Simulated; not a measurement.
# Habitual settings against a tight run: Cu3Au (Pm-3m, 4 atoms in the cell)

Self-consistent single point.

```xyz
4
Lattice="3.7036 0.0000 0.0000 0.0000 3.7036 0.0000 0.0000 0.0000 3.7036" Properties=species:S:1:pos:R:3 pbc="T T T"
Cu     0.0000     1.8518     1.8518
Cu     1.8518     0.0000     1.8518
Cu     1.8518     1.8518     0.0000
Au     0.0000     0.0000     0.0000
```

Method of the run: revPBE, harder PAW files (source: dft) made with PBE (plane waves).

Base settings: basis.ecutwfc = 700 eV; kpoints.mp_grid.grid = 12 12 12; hamiltonian.xc = revpbe; hamiltonian.pseudopotentials = {kind: paw, source: dft}; scf.occupations.method = cold; scf.occupations.width = 0.272 eV.

Tight run (finer mesh or higher cutoff; not a proven limit): basis.ecutwfc: 700 eV → 980 eV; kpoints.mp_grid.grid: 12 12 12 → 17 17 17; scf.convergence.dr2_threshold: default (1e-07 eV) → 1e-09 eV. It gave Fermi level (on the code's own zero) 19.34 eV; pressure 13.79 GPa.

Quick runs, as changes from the base:
- A: the base itself
- B: basis.ecutwfc: 700 eV → 490 eV; kpoints.mp_grid.grid: 12 12 12 → 8 8 8; scf.convergence.dr2_threshold: default (1e-07 eV) → 0.001 eV
- C: basis.ecutwfc: 700 eV → 560 eV; kpoints.mp_grid.grid: 12 12 12 → 6 6 6; hamiltonian.xc: revpbe → lda; kpoints.mp_grid.shift: default → 0.5 0.5 0.5; scf.convergence.dr2_threshold: default (1e-07 eV) → 0.001 eV [LDA (PW92)]
- D: basis.ecutwfc: 700 eV → 420 eV; kpoints.mp_grid.grid: 12 12 12 → 6 6 6; scf.occupations.method: cold → fermi_dirac; scf.occupations.width: 0.272 eV → 0.2 eV; scf.convergence.dr2_threshold: default (1e-07 eV) → 0.001 eV
- E: basis.ecutwfc: 700 eV → 350 eV; kpoints.mp_grid.grid: 12 12 12 → 8 8 8; kpoints.mp_grid.shift: default → 0.5 0.5 0.5
- F: basis.ecutwfc: 700 eV → 560 eV; kpoints.mp_grid.grid: 12 12 12 → 2 2 2; hamiltonian.xc: revpbe → lda; kpoints.mp_grid.shift: default → 0.5 0.5 0.5 [LDA (PW92)]

Energies are extrapolated to zero smearing width, which holds to low order in the width alone.

Dashes: energy of C, F, another energy zero.

† marks runs with another functional, U, potentials or spin treatment: their distance from the tight run is not a convergence error alone.

The count of work is k-points × plane waves × bands × iterations; it is no time. 

Pressures in the table are the program's without its Pulay estimate, at a fixed set of plane waves; the tight run's value above holds the estimate.

The starting cell comes from a database of computed structures (which also holds hypothetical and non-ambient phases and stackings), without a prior relaxation at this level. Its lattice was rescaled by a random factor within 2.5 % of one. Spin polarisation is off. In the base run, with a pressure of about 14 GPa the cell is away from its equilibrium volume at this level.

| run | energy less tight (meV/atom) | pressure less tight (GPa) | count of work / tight |
|---|---|---|---|
| A | 0.5 | -0.04 | 0.27 |
| B | 207.7 | -25.95 | 0.051 |
| C† | – | -23.50 | 0.018 |
| D | 1539.8 | -142.91 | 0.025 |
| E | 8676.5 | -618.60 | 0.023 |
| F† | – | -16.50 | 0.0024 |

Among the runs at the tight run's level, the energy misses run from 0.5 to 8676.5 meV/atom.

Keys are those of the program.
